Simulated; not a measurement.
Consider BaTe in the rock salt structure (space group Fm-3m, No. 225).

```
CELL_PARAMETERS angstrom
      0.00000     3.53221     3.53221
      3.53221     0.00000     3.53221
      3.53221     3.53221     0.00000
ATOMIC_POSITIONS crystal
  Ba 0.00000 0.00000 0.00000
  Te 0.50000 0.50000 0.50000
```

Cartesian axes are those of the cell as printed.

Computed with plane-wave PAW DFT at the PBE level (unnamed code 420 eV), no spin-orbit coupling.

The change: every lattice vector is stretched by 2.00 %, atoms relaxed at fixed cell.

Q: Predict the stress tensor and what it implies for the stiffness.

A: Stress of the strained cell less that of the base (GPa, compression positive):
```
  -1.49    0.00    0.00
   0.00   -1.49    0.00
   0.00    0.00   -1.49
```

Then B = −ΔP/(ΔV/V₀) with ΔV/V₀ = 0.0612 gives secant stiffness values (nonlinear terms included at this strain): B ≈ 24 GPa.

As a check, the harmonic strain energy −½ V₀ Δσ:ε is 12 meV/atom; the computed energy rise is 13 meV/atom.

Whether these cells are dynamically stable was not tested.
